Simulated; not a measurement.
# diamond: the defect C vacancy + C vacancy + W interstitial

Level of theory: PBE, PAW (plane waves to 420 eV). Cell: 64 sites, 2×2×2 repeats of a cell of 8 atoms; final energies on a 2×2×2 shifted mesh. Sites at the start: the C site; C 1.55 Å away; midway between the emptied sites. Charged cells carry a point-charge image correction with potential alignment at far atoms. Dielectric constants: PBE linear response of the host. Host gap at this level: 4.13 eV. These values are not converged in cell size to better than tenths of an eV. Levels are measured in PBE's own, too narrow, gap. Spin–orbit coupling is left out, which matters for these heavy elements. Each state is the lowest found from its start.

Formation energies E_f are given with the Fermi level at the valence-band maximum. Chemical conditions: impurity bounded by its compound with the host (Δμ(C) = 0.14 eV, Δμ(W) = -0.43 eV, bounded by hexagonal WC; only phases computed here count, gases as isolated molecules at 0 K). Reference phases: C: graphite, W: bcc W.

The name describes the start; the neighbours show where the atoms ended.

Charges with a result: +1, 0, −1, −2. Others weren't obtained, and one of them could lie lower, also by skipping a charge.

```csv
charge,moment (μB),point group,largest move off a lattice site (Å),neighbours of the last W atom of the defect at the end (Å),image correction with alignment (eV),"E_f, impurity bounded by its compound with the host (eV)",above the lowest spin state (eV)
+1*,quenched,Cs,0.20,"C 1.95, C 1.97, C 1.97",–,–,0.00
+1*,quenched,Cs,0.20,"C 1.95, C 1.97, C 1.97",–,–,0.00
0†,not spin-polarised,–,0.22,"C 1.95, C 1.95, C 2.07, C 2.07, C 2.21, C 2.21",0.06,9.93,0.00
0†,0.0,–,0.22,"C 1.95, C 1.95, C 2.07, C 2.07, C 2.21, C 2.21",0.06,9.93,0.00
−1†,1.0,–,0.24,"C 1.93, C 2.00, C 2.00, C 2.13, C 2.13, C 2.23",-0.14,–,0.00
−1†,1.0,–,0.24,"C 1.93, C 2.00, C 2.00, C 2.13, C 2.13, C 2.23",-0.14,–,0.00
−2†,not spin-polarised,–,0.25,"C 1.92, C 2.00, C 2.00, C 2.13, C 2.13, C 2.24",0.52,–,0.00
−2†,0.0,–,0.25,"C 1.92, C 2.00, C 2.00, C 2.13, C 2.13, C 2.24",0.52,–,0.00
```

* At this level the carrier isn't localised at the defect: at charge +1 holes occupy the valence band. Such a state is shallow or no state of the defect, and this cell gives it no level.

† Not settled in this cell, so no level is given: charge 0: a correction for the charge's moments that the other states lack; charge −1: a large or scattered potential alignment; charge −2: a large or scattered potential alignment.

Point groups are those of the whole cell at tolerances of 0.03 and 0.1 Å ("near" where only the looser one holds); none is given for unsettled states.

Starting moments that weren't kept: charge +1 began with 1 μB and ended with 0.0; charge +1 began with 5 μB and ended with 0.0; charge 0 began with 4 μB and ended with 0.0; charge −1 began with 3 μB and ended with 1.0; charge −2 began with 2 μB and ended with 0.0.

Flagged in the runs: a strain field that reaches the edge of the cell.

All states together cost around 110 core-minutes (rough).
